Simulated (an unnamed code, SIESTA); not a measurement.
A SIESTA input for a self-consistent single point of Mn₃Co (P1, 8 atoms in the cell) (DFT, GGA PBEsol, numerical atomic orbitals DZP, PseudoDojo PBEsol standard norm-conserving potentials (rewritten from UPF to PSML)):

```
# files in the folder: Mn.psml Co.psml (PseudoDojo PBEsol standard)
SystemName  Mn3Co
SystemLabel mn3co

NumberOfAtoms                8
NumberOfSpecies              2
%block ChemicalSpeciesLabel
  1 25 Mn
  2 27 Co
%endblock ChemicalSpeciesLabel
LatticeConstant              4.974270 Ang
%block LatticeVectors
     1.000000000    0.000000000    0.000000000
    -0.500000000    0.866025367    0.000000000
     0.000000000    0.000000000    0.794751793
%endblock LatticeVectors
AtomicCoordinatesFormat      Ang
%block AtomicCoordinatesAndAtomicSpecies
     1.216437831    0.738114607    2.949355066  1
     1.288410544    3.603390886    1.013727517  1
    -0.008132931    1.428584459    0.962069615  1
     2.384916239    2.949748793    2.906358866  1
     3.758819561    0.652582364    3.028188020  1
    -1.254063210    3.560269368    0.939852013  1
     2.535753515    1.443325901    0.993063565  2
     0.026405912    2.855355315    3.020629292  2
%endblock AtomicCoordinatesAndAtomicSpecies

XC.functional                GGA
XC.authors                   PBEsol
PAO.BasisSize                DZP
PAO.EnergyShift              0.005 Ry
MeshCutoff                   400 Ry
%block kgrid.MonkhorstPack
    5   0   0  0.0
    0   5   0  0.0
    0   0   6  0.0
%endblock kgrid.MonkhorstPack
OccupationFunction           MP
OccupationMPOrder            0
ElectronicTemperature        580.23 K

MaxSCFIterations             150
SCF.Mixer.Method             Broyden
SCF.Mixer.Weight             0.1
SCF.Mixer.History            6
SCF.DM.Tolerance             1.0E-04
Diag.ParallelOverK           true
WriteForces                  true
Charge.Mulliken              end
```

**Question.** Give the unnamed-code input for the same structure, mesh, smearing and functional.

**Answer.** This is the input that was run; spellings and numerical settings could be chosen otherwise.

Unnamed-code input:
```yaml
crystal:
  lattice:
    - [4.974270, 0.000000, 0.000000]
    - [-2.487135, 4.307844, 0.000000]
    - [0.000000, 0.000000, 3.953310]
  atoms:
    - { symbol: Mn, position_ang: [1.216438, 0.738115, 2.949355] }
    - { symbol: Mn, position_ang: [1.288411, 3.603391, 1.013728] }
    - { symbol: Mn, position_ang: [-0.008133, 1.428584, 0.962070] }
    - { symbol: Mn, position_ang: [2.384916, 2.949749, 2.906359] }
    - { symbol: Mn, position_ang: [3.758820, 0.652582, 3.028188] }
    - { symbol: Mn, position_ang: [-1.254063, 3.560269, 0.939852] }
    - { symbol: Co, position_ang: [2.535754, 1.443326, 0.993064] }
    - { symbol: Co, position_ang: [0.026406, 2.855355, 3.020629] }
basis:
  ecutwfc: 420.0
kpoints:
  mp_grid: { grid: [5, 5, 6] }
hamiltonian:
  xc: pbesol
  pseudopotentials: { paw: { folder: ./paw }, kind: paw }
scf:
  occupations: { method: gaussian, width: 0.05 }
output:
  forces: true
  eigenvalues: true
  stress: true
```

Basis, cutoffs, solver keys and any potentials are the target program's own. This input uses DFT, PBEsol, plane waves, PAW files made with PBE.

The starting cell comes from a database of computed structures (which also holds hypothetical and non-ambient phases and stackings), without a prior relaxation at this level. For this run, on top of that: atoms moved at random.
